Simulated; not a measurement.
Al on the Ni site in NiAl (Pm-3m) (start: the Ni site; 54-site cell, 4×4×4 shifted sampling), Al-rich (Δμ(Al) = -0.45 eV, Δμ(Ni) = -0.86 eV, bounded by Al3Ni2 (P-3m1); only phases computed here count, gases as isolated molecules at 0 K). Calculation: PBE, PAW (plane waves to 420 eV). In charge state 0 (not spin-polarised) the formation energy is 1.29 eV. The crystal has 4.13 × 10^22 Ni sites per cm³.

Problem. Estimate the equilibrium concentration at 1300 K in the dilute limit, leaving out vibrational entropy and degeneracy.

Solution. kT = 0.1120 eV; c = N exp(−E_f / kT) = 4.13 × 10^22 × exp(−11.5) ≈ 4 × 10^17 cm^-3. An error of 0.2 eV in E_f moves this by a factor of 6.
